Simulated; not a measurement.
The reference is WS2 in the 2H-MoS2 type structure (space group P6_3/mmc, No. 194; a = 3.115 Å, c = 11.773 Å; layered, stacked along the Cartesian z axis).

Computed with PBEsol-D3(BJ)/PAW, scalar-relativistic without spin-orbit coupling.

For the base:

* **Lattice parameter a**: 3.115 Å

Perturbation: every S is replaced by Mo; the structure is relaxed again.

Q: How does this affect the lattice parameter a?

A: The lattice parameter a drops by 0.396 Å, from 3.115 Å to 2.719 Å.

No phonon test of stability was made. As relaxed here, Mo2W is a hypothetical phase, not in the database extracts checked. All final runs are without spin polarisation. Mo2W changed shape or symmetry markedly on relaxing and may have left the parent's structure type. The program warned that a D3 coordination switch lies within reach, so dispersion energies are less smooth here.
